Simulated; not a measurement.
Start from AlN in the rock salt structure (space group Fm-3m, No. 225; a = 4.071 Å; a model cell, its experimental status unchecked).

Level of theory: Kohn–Sham DFT with the PBE functional, run with PAW and 420 eV plane waves, scalar-relativistic without spin-orbit coupling.

Before the change:

```
Item                                    Value
----------------------------  ---------------
Gap between the host's bands          4.44 eV
Gap character                 indirect, Γ → X
```

Now apply this change: electron doping at 5.0×10^20 cm⁻³ (0.00843 per cell), with a uniform compensating background at fixed cell and a 300 K Fermi–Dirac width.

Question: What happens to the Fermi level from band edge?

Answer: The Fermi level relative to the doped band's edge (positive inside the band; to 0.05 eV) amounts to +0.25 eV.

Question: What happens to the gap between the host's bands?

Answer: The gap between the host's bands is still 4.44 eV.

Question: What does the calculation give for the gap character after the change?

Answer: The gap character remains indirect, Γ → X.

Carriers are added with a uniform compensating background; total energy and stress of such cells depend on the potential's zero and are not compared; many-body gap narrowing is missing at this level. No phonon test of stability was made. The base started in P3_121 and relaxed to Fm-3m at this level. This is not the structure that AlN has at room temperature and ambient pressure.
